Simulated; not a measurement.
The parent structure is TiB₂ (space group P6/mmm, No. 191).

```cif
data_B2Ti
_chemical_formula_sum 'Ti1 B2'
_space_group_name_H-M_alt 'P 1'
_space_group_IT_number 1
_cell_length_a 3.03199
_cell_length_b 3.03199
_cell_length_c 3.22435
_cell_angle_alpha 90.000
_cell_angle_beta 90.000
_cell_angle_gamma 120.000
loop_
_space_group_symop_operation_xyz
  'x, y, z'
loop_
_atom_site_label
_atom_site_type_symbol
_atom_site_fract_x
_atom_site_fract_y
_atom_site_fract_z
_atom_site_occupancy
Ti1 Ti 0.00000 0.00000 0.00000 1
B1 B 0.33333 0.66667 0.50000 1
B2 B 0.66667 0.33333 0.50000 1
```

The other end (x = 1) is HfB2 (space group P6/mmm, No. 191): 9.96 Å³/atom, gap zero.

Calculations: PBE (PAW, spin-orbit coupling left out).

Base values:

- Shortest interatomic distance: 1.751 Å

It is then changed as follows: Hf replaces 50.0 % of the Ti, ordered in a cell of 12 atoms (starting symmetry Cmcm) and fully relaxed.

Tabulated Pauling electronegativity and covalent radius: Ti 1.54, 1.60 Å; Hf 1.30, 1.75 Å.

Starting cell:

```yaml
crystal:
  lattice:
    - [-3.11257, 0.00000, 0.00000]
    - [0.00000, -5.39112, 3.31004]
    - [0.00000, 5.39112, 3.31004]
  atoms:
    - { symbol: Ti, position: [0.00000, 0.00000, 0.00000] }
    - { symbol: Hf, position: [0.50000, 0.75000, 0.25000] }
    - { symbol: Hf, position: [0.00000, 0.50000, 0.50000] }
    - { symbol: Ti, position: [0.50000, 0.25000, 0.75000] }
    - { symbol: B, position: [0.00000, 0.08333, 0.41667] }
    - { symbol: B, position: [0.50000, 0.83333, 0.66667] }
    - { symbol: B, position: [0.00000, 0.58333, 0.91667] }
    - { symbol: B, position: [0.50000, 0.33333, 0.16667] }
    - { symbol: B, position: [0.50000, 0.16667, 0.33333] }
    - { symbol: B, position: [0.00000, 0.91667, 0.58333] }
    - { symbol: B, position: [0.50000, 0.66667, 0.83333] }
    - { symbol: B, position: [0.00000, 0.41667, 0.08333] }
```

Q: Estimate the effect on the mixing energy.

A: The mixing energy amounts to +0.02 eV/atom (to 0.01 eV only: unlike meshes or grids).

Q: Estimate the effect on the shortest interatomic distance.

A: The shortest interatomic distance rises by 0.034 Å (1.751 Å → 1.785 Å).

These are small ordered cells, not random alloys; other orderings at the same x differ. Whether these cells are dynamically stable was not tested. All final runs are without spin polarisation.
